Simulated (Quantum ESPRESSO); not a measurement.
Quantum ESPRESSO is run on GeO2 (P3_121, 9 atoms in the cell), and the run fails. The aim is a self-consistent single point with DFT, PBE, plane waves, PseudoDojo standard norm-conserving (PBE) pseudopotentials.

Cell that was meant: a = 4.9281 Å, b = 4.9281 Å, c = 5.6078 Å, α = 90.00°, β = 90.00°, γ = 120.00°.

Part of the input:

```fortran
  ibrav = 0
  nat = 9
  ntyp = 2
  ecutwfc = 85.0
  occupations = 'smearing'
  smearing = 'fermi-dirac'
  degauss = 0.0036749
[...]
O     0.0909500000    0.6953500000    0.4226666667
O     0.3956000000    0.3046500000    0.2440000000
O     0.9090500000    0.6044000000    0.9106666667
O     0,6953500000    0,0909500000    0,5773333333
K_POINTS automatic
4 4 3  0 0 0
```

The program printed (abridged):

```
     This program is part of the open-source Quantum ESPRESSO suite
     for quantum simulation of materials; please cite

[eval_infix.c] A parsing error occurred
helper string:
0,6953500000
error code:
Error: invalid token: ,

 %%%%%%%%%%%%%%%%%%%%%%%%%%%%%%%%%%%%%%%%%%%%%%%%%%%%%%%%%%%%%%%%%%%%%%%%%%%%%%
     Error in routine card_atomic_positions (1):
     Error while parsing atomic position card.
 %%%%%%%%%%%%%%%%%%%%%%%%%%%%%%%%%%%%%%%%%%%%%%%%%%%%%%%%%%%%%%%%%%%%%%%%%%%%%%

     stopping ...
```

### Question
Read the log: what does the program object to, and what is the fix?

### Answer
The fault is decimal commas. The program does not read a comma as a decimal mark. To fix it, use decimal points. The program stopped before any SCF iteration.

An input that runs soundly differs in these lines (not the only fix; some lines may just follow from the change or write a value another way):
```diff
-  ecutwfc = 85.0
+  ecutwfc = 85
-O     0,6953500000    0,0909500000    0,5773333333
+O     0.6953500000    0.0909500000    0.5773333333
```

With that input, the run converged in 13 iterations: free energy E − TS -9992.5576 eV; top of the valence band (on the code's own zero) 4.69 eV; gap on the k-point mesh 3.86 eV; pressure 12.14 GPa; largest force (vector length) 0.828 eV/Å (DFT, PBE, plane waves, PseudoDojo standard norm-conserving (PBE) pseudopotentials).

On the sound input: the starting cell comes from a database of computed structures (which also holds hypothetical and non-ambient phases and stackings), without a prior relaxation at this level. Its lattice was rescaled by a random factor within 2.5 % of one. With a pressure of about 12 GPa the cell is away from its equilibrium volume at this level.
